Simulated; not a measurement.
## A self-consistent single point of ZnSnP2 (C2, 8 atoms in the cell) with the unnamed code

Level of theory: PBE (plane waves, PAW; the unnamed code).

Input:

Unnamed-code input:
```yaml
# ZnSnP2
crystal:
  lattice:
    - [-2.837869, 2.837869, 5.690481]
    - [2.837869, -2.837869, 5.690481]
    - [2.837869, 2.837869, -5.690481]
  atoms:
    - { symbol: Zn, position: [0.754393, 0.254393, 0.500000] }
    - { symbol: Zn, position: [0.000000, 0.000000, 0.000000] }
    - { symbol: Sn, position: [0.250000, 0.750000, 0.500000] }
    - { symbol: Sn, position: [0.500000, 0.500000, 0.000000] }
    - { symbol: P, position: [0.375000, 0.353620, 0.478620] }
    - { symbol: P, position: [0.646380, 0.125000, 0.021380] }
    - { symbol: P, position: [0.875000, 0.896380, 0.521380] }
    - { symbol: P, position: [0.103620, 0.625000, 0.978620] }
basis:
  ecutwfc: 30.9 Ry
kpoints:
  mp_grid: { grid: [3, 3, 3] }
hamiltonian:
  xc: pbe
  pseudopotentials: { kind: paw }
scf:
  occupations: { method: fermi_dirac, width: 0.0015 Ry }
output:
  forces: true
  eigenvalues: true
  stress: true
```

The program printed (abridged):

```
WARN dft: RAYON_NUM_THREADS=1 ignored (pool sized by the plan → 1); use --threads N
Pseudopotentials: kind: paw
Pseudopotential: Zn, paw, valence charge 12
Pseudopotential: Sn, paw, valence charge 14
Pseudopotential: P, paw, valence charge 5
Crystal: 8 atoms, lattice volume = 183.313 Å³
Basis set: ecut = 420.4159175005146 eV, 3611 PW (Γ), exchange–correlation on 96×96×96 points (8 copies of the dense FFT grid, shifted against one another)
Bands: 44, of which v1, the nominal top of the filled ones, is band 36 counted from 1 (35 counted from 0)
Symmetry: 2 space group operations
Space group: C2 (ITA 5), of the structure as read, at distance tolerance 5.7e-5 Å
k-points: 10 of 27 (time reversal used)
Initial density: superposition of atomic densities (neutral atoms: chi_scale 0, normalization atom), corrected by the library's trained network
Initial wavefunctions: pseudopotential atomic-orbital guess
Eigensolver: davidson
Functional: x = pbe(κ = 0.804, μ = 0.2195149727645171), c = pbe(β = 0.06672455060314922)
SCF iter   1: F=—  HF=-21710.821172 eV  |F-HF|=—  |Δ(HF+E_count)|=         —  Δρ=8.03e-4  dr2=7.92e-4  ethr=1.77e-3  ⟨swp⟩=10.3  Hψ=2273  notcnv=0
all-band conjugate gradients solve this SCF's bands
preconditioner: auto → Resta (q_TF=auto, 2.335 Å⁻¹)
SCF iter   2: F=—  HF=-21710.819688 eV  |F-HF|=—  |Δ(HF+E_count)|=   1.48e-3  Δρ=4.75e-4  dr2=5.42e-4  ethr=1.10e-6  ⟨swp⟩=3.0  Hψ=1051  notcnv=0  defer=32
SCF iter   3: F=—  HF=-21710.819617 eV  |F-HF|=—  |Δ(HF+E_count)|=   7.09e-5  Δρ=2.32e-4  dr2=9.66e-5  ethr=7.53e-7  ⟨swp⟩=2.0  Hψ=757  notcnv=0  defer=32
SCF iter   4: F=—  HF=-21710.819667 eV  |F-HF|=—  |Δ(HF+E_count)|=   5.00e-5  Δρ=1.11e-4  dr2=2.64e-5  ethr=1.34e-7  ⟨swp⟩=2.0  Hψ=765  notcnv=0  defer=32
SCF iter   5: F=—  HF=-21710.819659 eV  |F-HF|=—  |Δ(HF+E_count)|=   7.30e-6  Δρ=4.62e-5  dr2=5.07e-6  ethr=3.66e-8  ⟨swp⟩=2.0  Hψ=622  notcnv=0  defer=32
SCF iter   6: F=—  HF=-21710.819660 eV  |F-HF|=—  |Δ(HF+E_count)|=   7.63e-7  Δρ=1.73e-5  dr2=1.01e-6  ethr=7.04e-9  ⟨swp⟩=2.2  Hψ=674  notcnv=0  defer=32
SCF iter   7: F=-21710.819660 eV  HF=-21710.819660 eV  |F-HF|=1.06e-9  |Δ(HF+E_count)|=   1.86e-8  Δρ=3.29e-6  dr2=2.00e-8  ethr=1.39e-10  ⟨swp⟩=10.5  Hψ=2446  notcnv=0
SCF 1 converged in 7 iterations: F = -21710.819660 eV  dr2 = 2.00e-8
SCF converged after 7 iterations
Free energy (F): -21710.819660 eV
Harris-Foulkes:  -21710.819660 eV  (|F-HF|=1.06e-9)
Internal energy: -21710.819660 eV  (E = F + TS)
E sigma→0 (E₀):  -21710.819660 eV
Fermi energy:    7.504019 eV
--- Per-component energies (eV) ---
  E_band       = -212.922737
  E_kinetic    = 915.030755
  E_local      = -6401.139714  (includes V_loc(G=0)·N_el)
  E_nonlocal   = 1295.534757
  E_hartree    = 3025.498829
  E_xc         = -1283.360672
  E_vxc        = -536.793096  (∫ρ·V_xc dr)
  E_paw        = -14207.582379  (= ΣΔE_a)
  E_vpaw       = -1536.545375  (= ΣTr[D̂ρ^β])
  E_aug_tail   = -0.000697  (compensation charges beyond the density's cutoff)
  E_ewald      = -5054.800540
  E_smearing   = -0.000000  (= −TS)
  E_closure    = -0.000000  (closes the sum)
  Σ components = -21710.819660   (vs F -21710.819660, Δ=0.00e0)
--- Forces (eV/Å), atoms counted from 1 ---
  atom   1  Zn     0.00000000     0.00000000    -0.34230188
  atom   2  Zn     0.00000000     0.00000000     0.02729487
  atom   3  Sn     0.00000000     0.00000000    -0.08065750
  atom   4  Sn     0.00000000     0.00000000     0.05454644
  atom   5  P     -0.12066817     0.06863268     0.08197207
  atom   6  P     -0.07894702    -0.01234603     0.08858654
  atom   7  P      0.12066817    -0.06863268     0.08197207
  atom   8  P      0.07894702     0.01234603     0.08858654
  max |Σ_I F_I| component: 8.51e-7 eV/Å
--- Stress (GPa, compression-positive) ---
        1.062573       0.212939       0.000000
        0.212939       0.994152       0.000000
        0.000000       0.000000       0.889287
  P = ⅓ Tr σ = 0.9820 GPa (9.820 kbar)
  The stress holds the Pulay correction. Without it, at fixed plane waves, as pw.x and ABINIT print it: P = 0.9329 GPa
--- Band table (eV; the first three rows and the last of 10) ---
  k-point 0: bands = ["-14.4563", "-14.4554", "-14.4554", "-14.4372", "-14.4273", "-14.4266", "-14.3956", "-14.3922", "-14.3866", "-14.3832", "-5.1096", "-2.7973", "-2.7827", "-2.7193", "-0.6832", "0.3437", "0.3460", "0.3582", "0.4382", "0.4686", [...]
  k-point 1: bands = ["-14.4562", "-14.4541", "-14.4469", "-14.4405", "-14.4332", "-14.4320", "-14.3913", "-14.3894", "-14.3872", "-14.3849", "-4.4224", "-3.4313", "-3.2220", "-2.9076", "-0.1674", "0.0672", "0.3490", "0.3589", "0.4785", "0.5018", [...]
  k-point 2: bands = ["-14.4588", "-14.4539", "-14.4514", "-14.4386", "-14.4338", "-14.4239", "-14.3949", "-14.3908", "-14.3869", "-14.3826", "-4.6627", "-3.4277", "-2.9904", "-2.8939", "-0.2790", "0.1036", "0.3334", "0.3682", "0.4014", "0.4622", [...]
  k-point 9: bands = ["-14.4611", "-14.4564", "-14.4461", "-14.4454", "-14.4298", "-14.4216", "-14.3954", "-14.3937", "-14.3836", "-14.3825", "-4.1039", "-3.9892", "-3.4061", "-2.7658", "-0.0657", "-0.0124", "0.3476", "0.3583", "0.3852", "0.4828", [...]
```

The run converged in 7 iterations.

The starting cell comes from a database of computed structures (which also holds hypothetical and non-ambient phases and stackings), without a prior relaxation at this level. Its lattice was rescaled by up to half a per cent. One atom was moved a little off its site on purpose. The unnamed code's pressure includes its estimate of the finite-basis (Pulay) stress.
